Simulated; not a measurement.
Some atoms of an NVE trajectory of NaCl (rock salt), cell Na32Cl32, with the crystal as the starting point [in the run: it stayed crystalline; mean temperature 310 K (target 300 K); density 2.00 g/cm³, volume +8 % from the start crystal's]; time step 2.0 fs, velocity Verlet. All values below come from PBE (plane waves, PAW). On the run's last frame a denser k-mesh moved the forces by 0.001 eV/Å rms, the static pressure by -0.02 GPa and the free energy by -1 meV/atom, which is about how far such values are converged.

```tsv
atom	mass (u)	x y z (Å)	v (Å/fs)	F (eV/Å)
Na33	22.990	5.78234 -0.31350 -0.06930	0.001221 -0.001947 -0.002035	0.0175 0.3087 0.3150
Cl45	35.450	8.61763 0.11947 5.87916	-0.003064 -0.003090 -0.002423	0.0951 -0.2732 -0.3622
Cl53	35.450	8.62375 5.63377 -0.07634	-0.000517 -0.001834 0.002319	0.2676 0.4067 0.1333
Cl56	35.450	5.77251 8.50039 -0.03889	-0.000018 0.001756 -0.000308	0.1031 0.1177 0.1135
```

### Question
Give their positions one step later.

### Answer
x' = x + vΔt + FΔt²/(2m), with 1 eV/(Å·u) = 0.0096485 Å/fs².
```tsv
atom	x' y' z' (Å)
Na33	5.78480 -0.31714 -0.07310
Cl45	8.61155 0.11314 5.87412
Cl53	8.62286 5.63032 -0.07163
Cl56	5.77252 8.50397 -0.03945
```
